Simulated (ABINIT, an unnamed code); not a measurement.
An unnamed-code input for a self-consistent single point of Sr2SeS (R-3m, 4 atoms in the cell) (DFT, PBEsol, plane waves, PAW files made with PBE):

Unnamed-code input:
```yaml
# Sr2SeS
crystal:
  lattice:
    - [2.20603500, 1.27365500, 7.21333700]
    - [-2.20603500, 1.27365500, 7.21333700]
    - [0.00000000, -2.54731000, 7.21333700]
  atoms:
    - { symbol: Sr, position_ang: [-0.00000000, -0.00000000, 5.34897792] }
    - { symbol: Sr, position_ang: [-0.00000000, 0.00000000, 16.29103308] }
    - { symbol: Se, position_ang: [0.00000000, 0.00000000, 0.00000000] }
    - { symbol: S, position_ang: [0.00000000, 0.00000000, 10.82000550] }
basis:
  ecutwfc: 30.9 Ry
kpoints:
  mp_grid: { grid: [5, 5, 5] }
hamiltonian:
  xc: pbesol
  pseudopotentials: { paw: { folder: ./paw }, kind: paw }
scf:
  occupations: { method: fermi_dirac, width: 0.0037 Ry }
output:
  forces: true
  eigenvalues: true
  stress: true
```

Question: Write the same calculation as an input for ABINIT.

Answer: One input that does it (others would too):

```
# Sr2SeS, PseudoDojo nc-sr-04 PBEsol standard
pp_dirpath "./"
pseudos "Sr.upf, Se.upf, S.upf"
acell 7.6499031633 7.6499031633 7.6499031633 Angstrom
rprim
         0.2883742498    0.1664929507    0.9429318053
        -0.2883742498    0.1664929507    0.9429318053
        -0.0000000000   -0.3329859015    0.9429318053
natom 4
ntypat 3
znucl 38 34 16
typat 1 1 2 3
xred
         0.2471800000    0.2471800000    0.2471800000
         0.7528200000    0.7528200000    0.7528200000
         0.0000000000    0.0000000000    0.0000000000
         0.5000000000    0.5000000000    0.5000000000
ecut 1170 eV
ixc -116133
occopt 3
tsmear 0.00183747
nband 28
kptopt 1
ngkpt 5 5 5
nshiftk 1
shiftk 0 0 0
nstep 80
toldfe 1.0e-09
prtwf 0
prtden 0
enunit 1
```

Basis, cutoffs, solver keys and any potentials are the target program's own. This input uses DFT, PBEsol, plane waves, norm-conserving pseudopotentials (PseudoDojo nc-sr-04 PBEsol standard). The width in Ry is rounded to four decimals. Both were run: pressure -3.23 GPa in the unnamed code and -3.25 in ABINIT; largest force 0.016 eV/Å in the unnamed code and 0.016 in ABINIT; gap on the mesh 2.374 eV in the unnamed code and 2.378 in ABINIT. The unnamed code's pressure is the one without its finite-basis correction.

On the unnamed code: the starting cell comes from a database of computed structures (which also holds hypothetical and non-ambient phases and stackings), without a prior relaxation at this level. Its lattice was rescaled by a random factor within 2.5 % of one. With a pressure of about -3 GPa the cell is away from its equilibrium volume at this level. Another mesh or the band path of this cell gives a smaller gap, so this value is not converged in the mesh.

On ABINIT: the starting cell comes from a database of computed structures (which also holds hypothetical and non-ambient phases and stackings), without a prior relaxation at this level. Its lattice was rescaled by a random factor within 2.5 % of one. With a pressure of about -3 GPa the cell is away from its equilibrium volume at this level.
